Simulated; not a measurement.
Band offsets of partners grown on GaAs (10-10), wurtzite type

Each partner is strained to GaAs; offsets are the partner's edge less that of GaAs.

Plane-wave PAW runs of the program at 420 eV without spin–orbit coupling: superlattices relaxed at PBE give the line-up of the potential, and HSE06 the edges of the strained bulks, on coarser meshes and at the points of PBE's edges. Conduction edges are the lowest valleys, and lattices are PBE's, which mostly lie over measured ones. Materials are held in the type named, stable or not, and perovskites are cubic and untilted by symmetry.

The rows are some of the partners computed. Left out are junctions whose potential tilts, (001) pairs without a common atom, and valence offsets over 3.5 eV, where the line-up is doubtful.

| partner | valence offset (eV) | conduction offset (eV) | alignment |
|---|---|---|---|
| AlAs | ? | ? | ? |
| GaP | ? | ? | ? |
| InP | -0.13 | +0.25 | straddling |
| ZnS | -1.40 | +0.18 | straddling |

Question: Fill in the missing entries.

Answer: 
- AlAs, valence offset (eV): -0.46
- AlAs, conduction offset (eV): +0.85
- AlAs, alignment: straddling
- GaP, valence offset (eV): -0.23
- GaP, conduction offset (eV): +0.35
- GaP, alignment: straddling
